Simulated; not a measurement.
The parent structure is ZnSe in the zinc blende structure (space group F-43m, No. 216; a = 5.733 Å).

(Cell as relaxed with PBE.)

Levels (PAW): PBE (420 eV, spin-orbit coupling left out); r2SCAN (500 eV, no spin-orbit coupling).

Each level relaxes its own structure.

```tsv
base	PBE	r2SCAN
volume per atom	23.55 Å³	22.73 Å³
lattice parameter a	5.733 Å	5.665 Å
band gap	1.15 eV	1.87 eV
```

Modification: electrons added to a density of 2.0×10^21 cm⁻³ (0.0942 per primitive cell with PBE, 0.0909 in r2SCAN's smaller cell), with a uniform compensating background at fixed cell and a 300 K Fermi–Dirac width.

```csv
quantity,PBE,r2SCAN
gap between the host's bands,1.12 eV,___
Fermi level relative to the doped band's edge (positive inside the band; to 0.05 eV),+1.55 eV,___
```

Question: Predict the r2SCAN column.

Answer: 
- gap between the host's bands, r2SCAN: 1.83 eV
- Fermi level relative to the doped band's edge (positive inside the band; to 0.05 eV), r2SCAN: +1.45 eV

PBE's gap between the host's bands lies 0.71 eV below r2SCAN's; PBE's Fermi level from band edge lies 0.10 eV above r2SCAN's. Neither level is exact; r2SCAN is the comparison here, not a measurement.

Charged cell with a jellium background: band edges are those of the host's band count, energies are not comparable with the neutral cell, and many-body gap narrowing is missing. Semilocal Kohn–Sham gaps tend to fall short of experiment. Relaxations started from symmetric cells, and stability against distortions was not tested.
